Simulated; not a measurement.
**The (0001) surface of bulk 2H WS2 in its 1x1 cell (cut with top plane S, bottom plane S), outermost plane spacing 1.57 Å in the ideal cut**

These are PBE with D3(BJ) dispersion (plane waves to 420 eV, PAW) values and carry that method's errors.

Set-up: 9 atoms, S6W3, 15.3 Å thick at the start; mesh 9x9x1; 0.025 eV smearing; dipole correction on; all atoms relaxed; symmetry of the start imposed; no spin, no spin-orbit, no U.

The surface energy (mean of both faces) is 0.29 J/m², the surface energy before relaxation is 0.29 J/m² and the gap of the slab on its k-mesh comes out as 1.24 eV. The highest filled level below the top vacuum level comes out as 5.14 eV, the energy released by relaxation is 0.000 eV and the cost is roughly 80 core-seconds.
